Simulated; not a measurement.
**PbS under a change: biaxial strain +0.18 %, plane normal [001], relaxed out of plane**

Start from PbS in the rock salt structure (space group Fm-3m, No. 225; a = 5.9750 Å). Axes: x, y, z lie along the cube axes.

The change: biaxial strain +0.18 %, plane normal [001], relaxed out of plane (Cartesian); in-plane vectors clamped, the third vector and the atoms free.

The values are results of r2SCAN, no spin-orbit coupling, earlier PAW set, not measurements. k-mesh 10×10×10 (Γ-centred); smearing 0.05 eV (Fermi–Dirac).

```csv
quantity,base,changed,shift
volume per atom,26.66 Å³,26.75 Å³,+0.084 Å³
space group,Fm-3m (No. 225),I4/mmm (No. 139),–
shortest interatomic distance,2.987 Å,2.986 Å,-0.001 Å
energy relative to the base (free energy F),0 meV/atom,+0.1 meV/atom,+0.1 meV/atom
"pressure (mean of the normal stresses, compression positive)",0.00 GPa,-0.18 GPa,-0.18 GPa
band gap,0.70 eV,0.71 eV,+0.01 eV
gap character,–,direct at N,–
electron mass,"0.19 mₑ along k, 0.17 mₑ across (at L)","0.19 mₑ along k, 0.17 mₑ across (at N)",–
hole mass,"0.23 mₑ along k, 0.13 mₑ across (at L)","0.24 mₑ along k, 0.13 mₑ across (at N)",–
"valley order (the lowest conduction-band minima on the path, energy above the VBM, named in the base's zone)","L along ⟨111⟩ 0.70 eV; a point along ⟨110⟩, about 0.6 Å⁻¹ from Γ 1.59 eV","L along [1-1-1] 0.71 eV; a point along [1-10], about 0.6 Å⁻¹ from Γ 1.60 eV",–
out-of-plane strain,–,-0.05 %,–
mean in-plane stress (compression positive),–,-0.3 GPa,–
```

Final structure (turned so that z lies along the plane normal):

```
PbS
1.0
    4.23256     0.00000     0.00000
    0.00000     4.23256     0.00000
    2.11628    -2.11628     2.98612
S Pb
1 1
Direct
  0.00000   0.00000   0.00000
  0.50000   0.50000   0.00000
```

Spin-orbit coupling, missing from the scalar runs, can matter with Pb. Effective masses come from finite differences of ±0.01 Å⁻¹. Along k means along the line from Γ to the band edge. Stability against distortions was not tested. Labels are those of the standard path for the cell's own space group.
